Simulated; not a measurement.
## (BN)1/(BeO)5 wurtzite (10-10) superlattice on BeO (BN held in this type, which need not be the stable form)

A (10-10) superlattice of 1 layers of BN and 5 of BeO (both in the wurtzite type), in-plane lattice that of BeO; the cell holds B2N2Be10O10 (BN held in this type, which need not be the stable form).

All values below come from PBE (plane waves to 420 eV, PAW). No spin–orbit coupling; PBE gaps are too small against experiment. Its k-point mesh 9×6×2, Fermi–Dirac width 0.01 eV.

```
Quantity                                                                                        Result
---------------------------------------------------------------------  -------------------------------
period                                                                                         13.96 Å
in-plane lattice vector                                                                        2.712 Å
strain of bulk BN held on this lattice, in plane and along the normal  +6.16 and +4.26 %, then -1.03 %
PBE gap of the superlattice over the mesh and listed points off it                             6.43 eV
```

```yaml
crystal:
  lattice:
    - [2.71182, 0.00000, 0.00000]
    - [0.00000, 4.40451, 0.00000]
    - [0.00000, 0.00000, 13.96068]
  atoms:
    - { symbol: B, position: [0.00000, 0.98927, 0.00148] }
    - { symbol: N, position: [0.00000, 0.35136, 0.00562] }
    - { symbol: B, position: [0.50000, 0.48927, 0.04994] }
    - { symbol: N, position: [0.50000, 0.85136, 0.04580] }
    - { symbol: Be, position: [0.50000, 0.99294, 0.16024] }
    - { symbol: O, position: [0.50000, 0.38237, 0.15952] }
    - { symbol: Be, position: [0.00000, 0.50527, 0.21674] }
    - { symbol: O, position: [0.00000, 0.88060, 0.21867] }
    - { symbol: Be, position: [0.00000, 0.00312, 0.32969] }
    - { symbol: O, position: [0.00000, 0.38122, 0.32856] }
    - { symbol: Be, position: [0.50000, 0.50381, 0.38518] }
    - { symbol: O, position: [0.50000, 0.88127, 0.38601] }
    - { symbol: Be, position: [0.50000, 0.00346, 0.49791] }
    - { symbol: O, position: [0.50000, 0.38130, 0.49727] }
    - { symbol: Be, position: [0.00000, 0.50346, 0.55351] }
    - { symbol: O, position: [0.00000, 0.88130, 0.55415] }
    - { symbol: Be, position: [0.00000, 0.00381, 0.66624] }
    - { symbol: O, position: [0.00000, 0.38127, 0.66541] }
    - { symbol: Be, position: [0.50000, 0.50312, 0.72173] }
    - { symbol: O, position: [0.50000, 0.88122, 0.72286] }
    - { symbol: Be, position: [0.50000, 0.00527, 0.83468] }
    - { symbol: O, position: [0.50000, 0.38060, 0.83275] }
    - { symbol: Be, position: [0.00000, 0.49294, 0.89118] }
    - { symbol: O, position: [0.00000, 0.88237, 0.89190] }
```
